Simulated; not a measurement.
An input (PBE/PAW, no SOC):

Input:
```yaml
crystal:
  lattice:
    - [0, 2.8422464198, 2.8422464198]
    - [2.8422464198, 0, 2.8422464198]
    - [2.8422464198, 2.8422464198, 0]
  atoms:
    - { symbol: Pb, position: [0, 0, 0] }
    - { symbol: Se, position: [0.5, 0.5, 0.5] }
basis: { ecutwfc: 420, ecutrho_ratio: 4, xc_grid: 2, fft_grid_basis: typed }
kpoints: { mp_grid: { grid: [9, 9, 9] } }
hamiltonian:
  xc: pbe
  dispersion: none
  pseudopotentials: { kind: paw }
scf: { occupations: { method: fermi_dirac, width: 0.05 } }
relax: { f_tol: 0.01, max_steps: 60, cell: { stress_tol: 0.02, p_target: 30 } }
output: { forces: true, stress: true }
checkpoint: { write: state.ck, write_every: 1000 }
```

Problem. Which symmetry and how many k-points will the program report, and about how many plane waves at Γ?

Solution. Space group Fm-3m (ITA 225) with 48 operations, k-points 35 of 729, and 893 plane waves at Γ.

Load acts through the strain it causes; cell and atoms are relaxed under it. Stability against distortions was not tested. No other phases were tried under pressure. The cell was made from PbSe in the rock salt structure (space group Fm-3m, No. 225) by this change: pressure 30 GPa.
